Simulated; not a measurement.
Results of LDA (PAW) for MnSn2 (I4/mcm, No. 140).

Numerical settings: plane-wave cutoff 500 eV, 14×14×14 k mesh, Fermi–Dirac smearing 0.1 eV, ferromagnetic order (Mn moments parallel), scalar-relativistic PAW data made under PBE.

Cell (relaxed at this level):

```
CELL_PARAMETERS angstrom
     -3.20329     3.20329     2.63842
      3.20329    -3.20329     2.63842
      3.20329     3.20329    -2.63842
ATOMIC_POSITIONS crystal
  Mn 0.75000 0.75000 0.00000
  Mn 0.25000 0.25000 0.00000
  Sn 0.66447 0.16447 0.82894
  Sn 0.33553 0.83553 0.17106
  Sn 0.16447 0.33553 0.50000
  Sn 0.83553 0.66447 0.50000
```

**Question.** Predict the magnetic moment (largest site, within a sphere).

**Answer.** 
- magnetic moment (largest site, within a sphere): 1.91 μB

The run finds no gap.

Note: the ferromagnetic order was assumed, not searched for, whereas real MnSn2 is an antiferromagnet; the volume lies 10 % below that of the published cell.

Moments are spin moments.

Spin–orbit coupling is not included.

The program is an electronic-structure code.
